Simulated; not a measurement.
# Pressure series in Cs2AgBiBr6

Base system: Cs2AgBiBr6 (space group Fm-3m, No. 225; a = 11.477 Å).

Cell and atoms are relaxed at each pressure.

Method: PBE (PAW, spin-orbit coupling left out), earlier PAW set.

Computed cases, in order: pressure −2 GPa; pressure −1 GPa; 0 GPa (base); pressure 1.8 GPa; pressure 4.2 GPa; pressure 9 GPa; pressure 18 GPa; pressure 30 GPa; pressure 45 GPa; pressure 60 GPa.

Q: Between which two neighbouring cases does the band gap open or close?

A: Between pressure 30 GPa (0.34 eV) and pressure 45 GPa (zero). The whole series: pressure −2 GPa: 1.58 eV; pressure −1 GPa: 1.43 eV; 0 GPa (base): 1.33 eV; pressure 1.8 GPa: 1.21 eV; pressure 4.2 GPa: 1.09 eV; pressure 9 GPa: 0.91 eV; pressure 18 GPa: 0.64 eV; pressure 30 GPa: 0.34 eV; pressure 45 GPa: zero; pressure 60 GPa: zero.

The mesh was chosen for an insulator and is coarse for the gapless case. With Bi present, leaving out spin-orbit coupling can change the band edges. Load acts through the strain it causes; cell and atoms are relaxed under it. Stability against distortions was not tested. No other phases were tried under pressure. The final runs are not spin-polarised. A zero or small gap of Cs2AgBiBr6 under pressure 45 GPa and Cs2AgBiBr6 under pressure 60 GPa can be the functional's error rather than a property of the material.
